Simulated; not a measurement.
Thermal properties of TiB2 (P6/mmm, relaxed from the AlB2 type) at 300 K from quasi-harmonic approximation (plane waves, PAW), with PBEsol at several pressures and two sets of meshes. The first row is the reference, at zero pressure.

| run | q mesh / k mesh | V (Å³/atom) | α_a (10⁻⁶/K) | α_c (10⁻⁶/K) | bulk modulus B_T (GPa) | γ | C_P (J/mol/K) |
|---|---|---|---|---|---|---|---|
| PBEsol | 4×4×3 / 12×12×12 | 8.46 | 3.7 | 7.3 | 255 | 1.30 | 44.2 |
| PBEsol, coarser phonon mesh (3×3×2) | 3×3×2 / 12×12×10 | 8.47 | 3.7 | 7.5 | 255 | 1.31 | 44.3 |
| PBEsol, pressure 15 GPa | 4×4×3 / 12×12×12 | 8.03 | 2.8 | 5.8 | 312 | 1.24 | 41.7 |
| PBEsol, pressure 30 GPa | 4×4×3 / 12×12×12 | 7.68 | (withheld) | 4.9 | (withheld) | 1.19 | 39.6 |

Problem. Some entries are withheld; supply them.

Solution. 
- PBEsol, pressure 30 GPa, α_a (10⁻⁶/K): 2.2
- PBEsol, pressure 30 GPa, bulk modulus B_T (GPa): 367

Whether this phase is the stable one at each condition was not tested.

The PAW data sets were generated under PBE and are used here with PBEsol.

The program is a quantum-chemistry and plane-wave code.
